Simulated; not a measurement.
Start of a relaxation of (BeTe)7/(ZnSe)8 zinc blende (111) superlattice on BeTe:

```yaml
crystal:
  lattice:
    - [4.00496, 0.00000, 0.00000]
    - [-2.00248, 3.46840, 0.00000]
    - [0.00000, 0.00000, 49.67712]
  atoms:
    - { symbol: Be, position: [0.00000, 0.00000, 0.00000] }
    - { symbol: Te, position: [0.00000, 0.00000, 0.04937] }
    - { symbol: Be, position: [0.33333, 0.66667, 0.06582] }
    - { symbol: Te, position: [0.33333, 0.66667, 0.11519] }
    - { symbol: Be, position: [0.66667, 0.33333, 0.13165] }
    - { symbol: Te, position: [0.66667, 0.33333, 0.18101] }
    - { symbol: Be, position: [0.00000, 0.00000, 0.19747] }
    - { symbol: Te, position: [0.00000, 0.00000, 0.24684] }
    - { symbol: Be, position: [0.33333, 0.66667, 0.26329] }
    - { symbol: Te, position: [0.33333, 0.66667, 0.31266] }
    - { symbol: Be, position: [0.66667, 0.33333, 0.32912] }
    - { symbol: Te, position: [0.66667, 0.33333, 0.37848] }
    - { symbol: Be, position: [0.00000, 0.00000, 0.39494] }
    - { symbol: Te, position: [0.00000, 0.00000, 0.44431] }
    - { symbol: Zn, position: [0.33333, 0.66667, 0.46096] }
    - { symbol: Se, position: [0.33333, 0.66667, 0.51151] }
    - { symbol: Zn, position: [0.66667, 0.33333, 0.52836] }
    - { symbol: Se, position: [0.66667, 0.33333, 0.57892] }
    - { symbol: Zn, position: [0.00000, 0.00000, 0.59577] }
    - { symbol: Se, position: [0.00000, 0.00000, 0.64632] }
    - { symbol: Zn, position: [0.33333, 0.66667, 0.66317] }
    - { symbol: Se, position: [0.33333, 0.66667, 0.71373] }
    - { symbol: Zn, position: [0.66667, 0.33333, 0.73058] }
    - { symbol: Se, position: [0.66667, 0.33333, 0.78113] }
    - { symbol: Zn, position: [0.00000, 0.00000, 0.79798] }
    - { symbol: Se, position: [0.00000, 0.00000, 0.84854] }
    - { symbol: Zn, position: [0.33333, 0.66667, 0.86539] }
    - { symbol: Se, position: [0.33333, 0.66667, 0.91594] }
    - { symbol: Zn, position: [0.66667, 0.33333, 0.93279] }
    - { symbol: Se, position: [0.66667, 0.33333, 0.98335] }
```

These are PBE (plane waves to 420 eV, PAW) values and carry that method's errors. No spin–orbit coupling. Its k-point mesh 9×9×1, Fermi–Dirac width 0.01 eV.

Held fixed: cell quantities a, b, angles; free forces relaxed under 0.02 eV/Å.

Problem. What does it relax into, and how much energy is released?

Solution. The energy falls by 0.292 eV, and the end has space group P3m1, which the start had and the run cannot lower.

```yaml
crystal:
  lattice:
    - [4.00496, 0.00000, 0.00000]
    - [-2.00248, 3.46840, 0.00000]
    - [0.00000, 0.00000, 49.62138]
  atoms:
    - { symbol: Be, position: [0.00000, 0.00000, 0.99738] }
    - { symbol: Te, position: [0.00000, 0.00000, 0.04689] }
    - { symbol: Be, position: [0.33333, 0.66667, 0.06333] }
    - { symbol: Te, position: [0.33333, 0.66667, 0.11274] }
    - { symbol: Be, position: [0.66667, 0.33333, 0.12921] }
    - { symbol: Te, position: [0.66667, 0.33333, 0.17862] }
    - { symbol: Be, position: [0.00000, 0.00000, 0.19510] }
    - { symbol: Te, position: [0.00000, 0.00000, 0.24451] }
    - { symbol: Be, position: [0.33333, 0.66667, 0.26100] }
    - { symbol: Te, position: [0.33333, 0.66667, 0.31041] }
    - { symbol: Be, position: [0.66667, 0.33333, 0.32689] }
    - { symbol: Te, position: [0.66667, 0.33333, 0.37632] }
    - { symbol: Be, position: [0.00000, 0.00000, 0.39270] }
    - { symbol: Te, position: [0.00000, 0.00000, 0.44191] }
    - { symbol: Zn, position: [0.33333, 0.66667, 0.46444] }
    - { symbol: Se, position: [0.33333, 0.66667, 0.51396] }
    - { symbol: Zn, position: [0.66667, 0.33333, 0.53120] }
    - { symbol: Se, position: [0.66667, 0.33333, 0.58116] }
    - { symbol: Zn, position: [0.00000, 0.00000, 0.59842] }
    - { symbol: Se, position: [0.00000, 0.00000, 0.64836] }
    - { symbol: Zn, position: [0.33333, 0.66667, 0.66562] }
    - { symbol: Se, position: [0.33333, 0.66667, 0.71555] }
    - { symbol: Zn, position: [0.66667, 0.33333, 0.73281] }
    - { symbol: Se, position: [0.66667, 0.33333, 0.78275] }
    - { symbol: Zn, position: [0.00000, 0.00000, 0.80000] }
    - { symbol: Se, position: [0.00000, 0.00000, 0.84994] }
    - { symbol: Zn, position: [0.33333, 0.66667, 0.86719] }
    - { symbol: Se, position: [0.33333, 0.66667, 0.91713] }
    - { symbol: Zn, position: [0.66667, 0.33333, 0.93446] }
    - { symbol: Se, position: [0.66667, 0.33333, 0.98462] }
```
